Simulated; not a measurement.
Hg (R-3m, No. 166, 1 atom in the cell) was calculated with r²SCAN+rVV10 (plane waves, PAW).

Numerical settings: plane-wave cutoff 560 eV, 20×20×20 k mesh, Fermi–Dirac smearing 0.05 eV, scalar-relativistic PAW data made under PBE.

Response to compression and expansion:

Shape and atoms are relaxed at each volume.

```csv
V (Å³/atom),P (GPa),c (Å),a (Å)
23.975,1.14,6.506,3.573
24.474,0.49,6.464,3.622
24.974,0.01,6.386,3.681
25.473,-0.46,6.298,3.743
25.973,-0.90,6.206,3.808
```

Note: the relaxation could not lower the start's symmetry, so the cell can be a saddle point above a distorted one; the bulk modulus comes from volumes at which shape and atoms were relaxed.
